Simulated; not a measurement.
## Pressure series in KF

Start from KF in the rock salt structure (space group Fm-3m, No. 225; a = 5.421 Å).

Cell and atoms are relaxed at each pressure.

All numbers come from plane-wave PAW DFT at the PBE level (unnamed code 420 eV), without spin-orbit coupling.

Candidates:
(a) pressure 1.5 GPa
(b) pressure 0.7 GPa
(c) pressure 5 GPa

Base values:

```
Quantity   Result
--------  -------
Band gap  5.96 eV
```

Task: Order them by band gap, highest first.

Result: (c) pressure 5 GPa (6.65 eV), (a) pressure 1.5 GPa (6.20 eV), (b) pressure 0.7 GPa (6.08 eV)

Load acts through the strain it causes; cell and atoms are relaxed under it. Whether these cells are dynamically stable was not tested. No other phases were tried under pressure.
